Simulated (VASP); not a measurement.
**CaO: energy against strain**

CaO (rock salt, Fm-3m, 13.140 Å³/atom and stress up to 0.13 GPa in the relaxed cell, cube axes along x, y and z) under a strain ε along a cube axis (axis z), the other axes held. LDA in VASP (plane waves, PAW), 600 eV, 12×12×12 Γ-centred mesh, Gaussian smearing 0.05 eV; ions are relaxed, or left where forces stay under 0.02 eV/Å, within the symmetry of each cell. Against the start cell, which lies near the measured one, the relaxed cell differs by -5.5 % in volume; the values below rest on it.

Here s stands for strain and y for E less E0.

| strain (%) | E less E0 (meV/atom) |
|---|---|
| -1.50 | 2.75 |
| -1.00 | 1.24 |
| -0.50 | 0.33 |
| 0.00 | 0.00 |
| 0.50 | 0.20 |
| 1.00 | 0.90 |
| 1.50 | 2.08 |
| 3.00 | ? |

Taking a parabola for y over the 7 complete rows: Least squares gives y = -0.003 - 0.2014·s + 1.0743·s². Residuals (row less fit): 0.034, -0.033, -0.036, 0.003, 0.035, 0.030, -0.032; standard error 0.041 (degrees of freedom: 4). Twice the quadratic coefficient over the volume, 2 × 1.0743 meV × 10⁴ × 0.1602 / 13.140 Å³, is the elastic constant C11 = 262 ± 4 GPa (± standard error of the fit, which holds the terms cut off).

Predict the withheld y at s = 3.00 from the fit, and compare with the calculation.

y = -0.003 - 0.2014 × 3.0 + 1.0743 × 3.0² = 9.062 meV/atom. The calculation gives 8.14 meV/atom, 0.922 meV/atom below the prediction (11.3 % of the range of y in the table). The row lies outside the fitted rows, so this is an extrapolation. From the scatter of the fitted rows alone, a prediction at this place has a standard error of 0.156 meV/atom, so the miss is 5.9 times that.

A polynomial of degree 3 through the 12 other runs of the series gives 8.11 there, so most of the miss is curvature that the fit leaves out. Rows are the converged runs of the series near zero and its far end; series whose fitted rows scatter by over a few per cent of the range, as at a crossing or softening among them, aren't shown in this form, nor equations of state whose B0' disagrees with the runs' pressures. Most that stay on the fit to the last digits aren't either.
